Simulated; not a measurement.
Start of a relaxation of (SiC)15/(GaN)3 zinc blende (110) superlattice on SiC (GaN held in this type, which need not be the stable form):

```yaml
crystal:
  lattice:
    - [3.09705, 0.00000, 0.00000]
    - [0.00000, 4.37979, 0.00000]
    - [0.00000, 0.00000, 28.18002]
  atoms:
    - { symbol: Si, position: [0.00000, 0.00000, 0.00000] }
    - { symbol: C, position: [0.50000, 0.25000, 0.00000] }
    - { symbol: Si, position: [0.50000, 0.50000, 0.05495] }
    - { symbol: C, position: [0.00000, 0.75000, 0.05495] }
    - { symbol: Si, position: [0.00000, 0.00000, 0.10990] }
    - { symbol: C, position: [0.50000, 0.25000, 0.10990] }
    - { symbol: Si, position: [0.50000, 0.50000, 0.16485] }
    - { symbol: C, position: [0.00000, 0.75000, 0.16485] }
    - { symbol: Si, position: [0.00000, 0.00000, 0.21981] }
    - { symbol: C, position: [0.50000, 0.25000, 0.21981] }
    - { symbol: Si, position: [0.50000, 0.50000, 0.27476] }
    - { symbol: C, position: [0.00000, 0.75000, 0.27476] }
    - { symbol: Si, position: [0.00000, 0.00000, 0.32971] }
    - { symbol: C, position: [0.50000, 0.25000, 0.32971] }
    - { symbol: Si, position: [0.50000, 0.50000, 0.38466] }
    - { symbol: C, position: [0.00000, 0.75000, 0.38466] }
    - { symbol: Si, position: [0.00000, 0.00000, 0.43961] }
    - { symbol: C, position: [0.50000, 0.25000, 0.43961] }
    - { symbol: Si, position: [0.50000, 0.50000, 0.49456] }
    - { symbol: C, position: [0.00000, 0.75000, 0.49456] }
    - { symbol: Si, position: [0.00000, 0.00000, 0.54951] }
    - { symbol: C, position: [0.50000, 0.25000, 0.54951] }
    - { symbol: Si, position: [0.50000, 0.50000, 0.60446] }
    - { symbol: C, position: [0.00000, 0.75000, 0.60446] }
    - { symbol: Si, position: [0.00000, 0.00000, 0.65942] }
    - { symbol: C, position: [0.50000, 0.25000, 0.65942] }
    - { symbol: Si, position: [0.50000, 0.50000, 0.71437] }
    - { symbol: C, position: [0.00000, 0.75000, 0.71437] }
    - { symbol: Si, position: [0.00000, 0.00000, 0.76932] }
    - { symbol: C, position: [0.50000, 0.25000, 0.76932] }
    - { symbol: Ga, position: [0.50000, 0.50000, 0.82608] }
    - { symbol: N, position: [0.00000, 0.75000, 0.82608] }
    - { symbol: Ga, position: [0.00000, 0.00000, 0.88466] }
    - { symbol: N, position: [0.50000, 0.25000, 0.88466] }
    - { symbol: Ga, position: [0.50000, 0.50000, 0.94324] }
    - { symbol: N, position: [0.00000, 0.75000, 0.94324] }
```

Level of theory: PBE (plane waves to 420 eV, PAW). Spin–orbit coupling is left out. Its k-point mesh 8×6×1, Fermi–Dirac width 0.01 eV.

Held fixed: cell quantities a, b, angles; free forces relaxed under 0.02 eV/Å.

Question: What does it relax into, and how much energy is released?

Answer: The energy falls by 0.571 eV, and the end has space group Pmm2, which the start had and the run cannot lower.

```yaml
crystal:
  lattice:
    - [3.09705, 0.00000, 0.00000]
    - [0.00000, 4.37979, 0.00000]
    - [0.00000, 0.00000, 28.10910]
  atoms:
    - { symbol: Si, position: [0.00000, 0.00311, 0.99929] }
    - { symbol: C, position: [0.50000, 0.23994, 0.00067] }
    - { symbol: Si, position: [0.50000, 0.49367, 0.05448] }
    - { symbol: C, position: [0.00000, 0.74304, 0.05343] }
    - { symbol: Si, position: [0.00000, 0.99403, 0.10900] }
    - { symbol: C, position: [0.50000, 0.24393, 0.10950] }
    - { symbol: Si, position: [0.50000, 0.49349, 0.16442] }
    - { symbol: C, position: [0.00000, 0.74359, 0.16414] }
    - { symbol: Si, position: [0.00000, 0.99378, 0.21933] }
    - { symbol: C, position: [0.50000, 0.24373, 0.21947] }
    - { symbol: Si, position: [0.50000, 0.49366, 0.27451] }
    - { symbol: C, position: [0.00000, 0.74368, 0.27444] }
    - { symbol: Si, position: [0.00000, 0.99373, 0.32956] }
    - { symbol: C, position: [0.50000, 0.24372, 0.32959] }
    - { symbol: Si, position: [0.50000, 0.49369, 0.38466] }
    - { symbol: C, position: [0.00000, 0.74369, 0.38466] }
    - { symbol: Si, position: [0.00000, 0.99373, 0.43976] }
    - { symbol: C, position: [0.50000, 0.24372, 0.43973] }
    - { symbol: Si, position: [0.50000, 0.49366, 0.49481] }
    - { symbol: C, position: [0.00000, 0.74368, 0.49488] }
    - { symbol: Si, position: [0.00000, 0.99378, 0.54999] }
    - { symbol: C, position: [0.50000, 0.24373, 0.54985] }
    - { symbol: Si, position: [0.50000, 0.49349, 0.60490] }
    - { symbol: C, position: [0.00000, 0.74359, 0.60517] }
    - { symbol: Si, position: [0.00000, 0.99403, 0.66032] }
    - { symbol: C, position: [0.50000, 0.24393, 0.65981] }
    - { symbol: Si, position: [0.50000, 0.49367, 0.71483] }
    - { symbol: C, position: [0.00000, 0.74304, 0.71589] }
    - { symbol: Si, position: [0.00000, 0.00311, 0.77002] }
    - { symbol: C, position: [0.50000, 0.23994, 0.76865] }
    - { symbol: Ga, position: [0.50000, 0.51438, 0.82498] }
    - { symbol: N, position: [0.00000, 0.79019, 0.82499] }
    - { symbol: Ga, position: [0.00000, 0.02861, 0.88466] }
    - { symbol: N, position: [0.50000, 0.29064, 0.88466] }
    - { symbol: Ga, position: [0.50000, 0.51438, 0.94434] }
    - { symbol: N, position: [0.00000, 0.79019, 0.94433] }
```
